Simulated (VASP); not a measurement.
## Na: energy against strain

Na (bcc, Im-3m, 35.380 Å³/atom and stress up to 0.16 GPa left in the incompletely relaxed cell, cube axes along x, y and z) under an equal strain ε along x and y, with z held. PBEsol in VASP (plane waves, PAW), 480 eV, 14×14×14 Γ-centred mesh, Methfessel-Paxton smearing 0.10 eV. Against the start cell, which lies near the measured one, this cell differs by -8.5 % in volume; the values below rest on it. It is still compressed against the energy minimum, so the energy first falls on stretching, and the volume difference isn't all PBEsol's own.

Here s stands for strain and y for E less E0.

| strain (%) | E less E0 (meV/atom) |
|---|---|
| -3.00 | ? |
| -1.50 | 2.15 |
| -1.00 | 1.26 |
| -0.50 | 0.55 |
| 0.00 | 0.00 |
| 0.50 | -0.39 |
| 1.00 | -0.65 |
| 1.50 | -0.76 |

Q: Using a parabola, estimate the missing y at s = -3.00 from the other rows, showing the fit.

A: Least squares gives y = 0.000 - 0.9636·s + 0.3081·s². Residuals (row less fit): 0.011, -0.012, -0.009, 0.000, 0.015, 0.005, -0.008; standard error 0.013 (degrees of freedom: 4). Twice the quadratic coefficient over the volume, 2 × 0.3081 meV × 10⁴ × 0.1602 / 35.380 Å³, is the elastic constants 2(C11 + C12) = about 28 GPa. At the withheld row, y = 0.000 - 0.9636 × (-3.0) + 0.3081 × (-3.0)² = 5.664 meV/atom. The calculation gives 6.23 meV/atom, 0.566 meV/atom above the prediction (8.1 % of the range of y in the table). The row lies outside the fitted rows, so this is an extrapolation. From the scatter of the fitted rows alone, a prediction at this place has a standard error of 0.049 meV/atom, so the miss is 11.6 times that.

A polynomial of degree 3 through the 12 other runs of the series gives 6.09 there, nearer to the calculated value. That alone doesn't show that the miss is true anharmonicity: at one cutoff and one mesh, changes of the basis and of the k-point sampling with strain can bend the curve by a like amount. In a metal these values are sensitive to mesh and smearing; energies are taken to zero smearing, stresses follow the free energy. Rows are the converged runs of the series near zero and its far end, less any whose ions stayed unrelaxed beside relaxed ones; series whose fitted rows scatter by over a few per cent of the range, as at a crossing or softening among them, aren't shown in this form. Most that stay on the fit to the last digits aren't either.
